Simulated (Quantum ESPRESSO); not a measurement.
**Input and output of a self-consistent single point for In2O3 (Ia-3, 40 atoms in the cell) (Quantum ESPRESSO)**

Method: PBE, GBRV 1.5 ultrasoft (PBE) pseudopotentials (plane waves; Quantum ESPRESSO).

This input was run:

```fortran
&control
 calculation = 'scf'
 prefix = 'scf'
 outdir = './work'
 pseudo_dir = './'
 tprnfor = .true.
 tstress = .true.
/
&system
 ibrav = 3
 A = 10.29708200
 nat = 40
 ntyp = 2
 ecutwfc = 40
 ecutrho = 200
 occupations = 'smearing'
 smearing = 'methfessel-paxton'
 degauss = 0.0147
/
&electrons
 conv_thr = 1e-10
 mixing_beta = 0.4
/
ATOMIC_SPECIES
In   114.8180  in_pbe_v1.4.uspp.F.UPF
O     15.9990  o_pbe_v1.2.uspp.F.UPF
ATOMIC_POSITIONS angstrom
In   -2.57427050    2.57427050    2.57427050
In    2.57427050    2.57427050    2.57427050
In   -2.57427050   -2.57427050    2.57427050
In   -2.57427050    2.57427050   -2.57427050
In   -4.80358875    2.57427050    0.00000000
In   -0.34495225    7.72281150    0.00000000
In   -2.57427050    0.00000000    4.80358875
In   -7.72281150    0.00000000    0.34495225
In    0.00000000    4.80358875    2.57427050
In    0.00000000    0.34495225    7.72281150
In   -0.34495225    2.57427050    5.14854100
In   -4.80358875   -2.57427050    5.14854100
In   -2.57427050    5.14854100    0.34495225
In    2.57427050    5.14854100    4.80358875
In   -5.14854100    0.34495225    2.57427050
In   -5.14854100    4.80358875   -2.57427050
O    -4.02101052    3.94584182    1.57442384
O    -6.27607148    3.94584182    3.57411716
O    -1.12753048    6.35124018    1.57442384
O     1.12753048    6.35124018    3.57411716
O    -3.94584182    1.57442384    4.02101052
O    -3.94584182    3.57411716    6.27607148
O    -6.35124018    1.57442384    1.12753048
O    -6.35124018    3.57411716   -1.12753048
O    -1.57442384    4.02101052    3.94584182
O    -3.57411716    6.27607148    3.94584182
O    -1.57442384    1.12753048    6.35124018
O    -3.57411716   -1.12753048    6.35124018
O    -1.12753048    1.20269918    3.57411716
O     1.12753048    1.20269918    1.57442384
O    -4.02101052   -1.20269918    3.57411716
O    -6.27607148   -1.20269918    1.57442384
O    -1.20269918    3.57411716    1.12753048
O    -1.20269918    1.57442384   -1.12753048
O     1.20269918    3.57411716    4.02101052
O     1.20269918    1.57442384    6.27607148
O    -3.57411716    1.12753048    1.20269918
O    -1.57442384   -1.12753048    1.20269918
O    -3.57411716    4.02101052   -1.20269918
O    -1.57442384    6.27607148   -1.20269918
K_POINTS automatic
2 2 2  0 0 0
```

Output (repeated stretches shortened):

```
     G-vector sticks info
     --------------------
     sticks:   dense  smooth     PW     G-vecs:    dense   smooth      PW
     Sum        4251    3397    941               176023   125879   18173

     bravais-lattice index     =            3
     lattice parameter (alat)  =      19.4587  a.u.
     unit-cell volume          =    3683.9109 (a.u.)^3
     number of atoms/cell      =           40
     number of atomic types    =            2
     number of electrons       =       352.00
     number of Kohn-Sham states=          211
     kinetic-energy cutoff     =      40.0000  Ry
     charge density cutoff     =     200.0000  Ry
     scf convergence threshold =      1.0E-10
     mixing beta               =       0.4000
     number of iterations used =            8  plain     mixing
     Exchange-correlation= SLA  PW   PBE  PBE
                           (   1   4   3   4   0   0   0)

     crystal axes: (cart. coord. in units of alat)
               a(1) = (   0.500000   0.500000   0.500000 )
               a(2) = (  -0.500000   0.500000   0.500000 )
               a(3) = (  -0.500000  -0.500000   0.500000 )

     reciprocal axes: (cart. coord. in units 2 pi/alat)
               b(1) = (  1.000000  0.000000  1.000000 )
               b(2) = ( -1.000000  1.000000  0.000000 )
               b(3) = (  0.000000 -1.000000  1.000000 )

     ./in_pbe_v1.4.uspp.F.UPF
     Pseudo is Ultrasoft + core correction, Zval = 13.0
     Using radial grid of  889 points,  6 beta functions with:
     Q(r) pseudized with  6 coefficients,  rinner =    1.400   1.400   1.400
                                                       1.400   1.400

     ./o_pbe_v1.2.uspp.F.UPF
     Pseudo is Ultrasoft + core correction, Zval =  6.0
     Using radial grid of  737 points,  5 beta functions with:
     Q(r) pseudized with  8 coefficients,  rinner =    0.900   0.900   0.900
                                                       0.900   0.900

     atomic species   valence    mass     pseudopotential
     In               13.00   114.81800     In( 1.00)
     O                 6.00    15.99900     O ( 1.00)

     24 Sym. Ops., with inversion, found (18 have fractional translation)

   Cartesian axes

     site n.     atom                  positions (alat units)
         1        In     tau(   1) = (  -0.2500000   0.2500000   0.2500000  )
         2        In     tau(   2) = (   0.2500000   0.2500000   0.2500000  )
         3        In     tau(   3) = (  -0.2500000  -0.2500000   0.2500000  )
         4        In     tau(   4) = (  -0.2500000   0.2500000  -0.2500000  )
         5        In     tau(   5) = (  -0.4665000   0.2500000   0.0000000  )
         6        In     tau(   6) = (  -0.0335000   0.7500000   0.0000000  )
   [... 29 lines left out ...]
        36        O      tau(  36) = (   0.1168000   0.1529000   0.6095000  )
        37        O      tau(  37) = (  -0.3471000   0.1095000   0.1168000  )
        38        O      tau(  38) = (  -0.1529000  -0.1095000   0.1168000  )
        39        O      tau(  39) = (  -0.3471000   0.3905000  -0.1168000  )
        40        O      tau(  40) = (  -0.1529000   0.6095000  -0.1168000  )

     number of k points=     3  Methfessel-Paxton smearing, width (Ry)=  0.0147
                       cart. coord. in units 2pi/alat
        k(    1) = (   0.0000000   0.0000000   0.0000000), wk =   0.2500000
        k(    2) = (   0.0000000   0.5000000  -0.5000000), wk =   1.5000000
        k(    3) = (   0.0000000   0.0000000  -1.0000000), wk =   0.2500000

     Dense  grid:   176023 G-vectors     FFT dimensions: (  80,  80,  80)

     Smooth grid:   125879 G-vectors     FFT dimensions: (  72,  72,  72)

     Initial potential from superposition of free atoms

     starting charge     328.0000, renormalised to     352.0000

     Self-consistent Calculation

     iteration #  1     ecut=    40.00 Ry     beta= 0.40
     Davidson diagonalization with overlap
     ethr =  1.00E-02,  avg # of iterations =  4.0

     total energy              =   -2907.98401654 Ry
     estimated scf accuracy    <      20.03194142 Ry

     iteration #  2     ecut=    40.00 Ry     beta= 0.40
     Davidson diagonalization with overlap
     ethr =  5.69E-03,  avg # of iterations =  2.0
     Minimization algorithm failed to find Fermi energy: reverting to bisection
     Possible cause: smearing is larger than the electronic band-gap.

     total energy              =   -2911.80462704 Ry
     estimated scf accuracy    <       1.55921304 Ry

     iteration #  3     ecut=    40.00 Ry     beta= 0.40
     Davidson diagonalization with overlap
     ethr =  4.43E-04,  avg # of iterations =  3.0

     total energy              =   -2911.95020879 Ry
     estimated scf accuracy    <       0.18960848 Ry

   [... 7 blocks of this kind left out ...]

     iteration # 11     ecut=    40.00 Ry     beta= 0.40
     Davidson diagonalization with overlap
     ethr =  4.24E-13,  avg # of iterations =  3.3

     total energy              =   -2911.94953086 Ry
     estimated scf accuracy    <          1.3E-10 Ry

     iteration # 12     ecut=    40.00 Ry     beta= 0.40
     Davidson diagonalization with overlap
     ethr =  1.00E-13,  avg # of iterations =  2.0

     End of self-consistent calculation

          k = 0.0000 0.0000 0.0000 ( 15683 PWs)   bands (ev):

    -9.4034  -8.8540  -8.8540  -8.7718  -8.7718  -8.7718  -8.7170  -8.7170
    -8.7170  -8.7013  -8.7013  -8.7013  -8.4737  -8.4737  -8.4737  -8.4637
    -8.4637  -8.4288  -8.4288  -8.4288  -8.3464  -8.3464  -8.3464  -8.1238
   [... 24 lines left out ...]

          k = 0.0000 0.5000-0.5000 ( 15740 PWs)   bands (ev):

    -9.1676  -9.1676  -8.9068  -8.9068  -8.8279  -8.8279  -8.6859  -8.6859
    -8.6433  -8.6433  -8.5737  -8.5737  -8.5457  -8.5457  -8.4900  -8.4900
    -8.4279  -8.4279  -8.4052  -8.4052  -8.3392  -8.3392  -8.2309  -8.2309
   [... 24 lines left out ...]

          k = 0.0000 0.0000-1.0000 ( 15756 PWs)   bands (ev):

    -8.9970  -8.9970  -8.9970  -8.9249  -8.9249  -8.9249  -8.7722  -8.7722
    -8.7722  -8.7358  -8.5093  -8.5093  -8.4844  -8.4844  -8.4837  -8.4837
    -8.4837  -8.3717  -8.3717  -8.3717  -8.3071  -8.2716  -8.2716  -8.2716
   [... 24 lines left out ...]

     the Fermi energy is     8.5682 ev

!    total energy              =   -2911.94953089 Ry
     estimated scf accuracy    <          5.0E-12 Ry
     smearing contrib. (-TS)   =       0.00014211 Ry
     internal energy E=F+TS    =   -2911.94967299 Ry

     The total energy is F=E-TS. E is the sum of the following terms:
     one-electron contribution =    -815.74888628 Ry
     hartree contribution      =     702.23761268 Ry
     xc contribution           =    -782.12355092 Ry
     ewald contribution        =   -2016.31484847 Ry

     convergence has been achieved in  12 iterations

     Forces acting on atoms (cartesian axes, Ry/au):

     atom    1 type  1   force =    -0.00000000    0.00000000    0.00000000
     atom    2 type  1   force =     0.00000000   -0.00000000    0.00000000
     atom    3 type  1   force =     0.00000000    0.00000000    0.00000000
     atom    4 type  1   force =    -0.00000000    0.00000000    0.00000000
     atom    5 type  1   force =    -0.00006030    0.00000000    0.00000000
     atom    6 type  1   force =     0.00006030    0.00000000   -0.00000000
   [... 29 lines left out ...]
     atom   36 type  2   force =     0.00674120    0.00657057    0.00505748
     atom   37 type  2   force =     0.00657057    0.00505748    0.00674120
     atom   38 type  2   force =    -0.00657057   -0.00505748    0.00674120
     atom   39 type  2   force =     0.00657057   -0.00505748   -0.00674120
     atom   40 type  2   force =    -0.00657057    0.00505748   -0.00674120

     Total force =     0.052352     Total SCF correction =     0.000004

          total   stress  (Ry/bohr**3)                   (kbar)     P=      -18.63
  -0.00012661   0.00000000  -0.00000000          -18.63        0.00       -0.00
   0.00000000  -0.00012661   0.00000000            0.00      -18.63        0.00
  -0.00000000   0.00000000  -0.00012661           -0.00        0.00      -18.63

   JOB DONE.
```

The run converged in 12 iterations.

The starting cell was generated: these elements placed on the bixbyite prototype, the known cubic phase of In2O3, without a prior relaxation. Its lattice was rescaled by a random factor within 2.5 % of one.

Cost on one core of a shared machine: roughly 6 min.
